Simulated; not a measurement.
**PtS$_{2}$ in the CdI2 type structure (space group P-3m1, No. 164; layered)**

```
PtS2
1.0
    3.55961     0.00000     0.00000
   -1.77981     3.08271     0.00000
    0.00000     0.00000     4.38429
Pt S
1 2
Direct
  0.00000   0.00000   0.00000
  0.33333   0.66667   0.27114
  0.66667   0.33333   0.72886
```

Level of theory: plane-wave PAW DFT at the PBEsol-D3(BJ) level (unnamed code 420 eV), no spin-orbit coupling. Γ-centred 15×15×11 mesh, Fermi–Dirac width 0.05 eV.

| Property | Result |
|---|---|
| Volume per atom | 16.04 Å³ |
| Density | 8.95 g/cm³ |
| Band gap | zero |
| Total energy | -4718.693 eV/atom (σ→0; compares only within this code and set-up) |

Whether these cells are dynamically stable was not tested. The final runs are not spin-polarised. The relaxation started at c = 5.04 Å and pulled the layers together to c = 4.38 Å at this level of theory. The volume, density and zero gap belong to this collapsed layer spacing; real bulk PtS2 has a wider spacing and is a semiconductor.
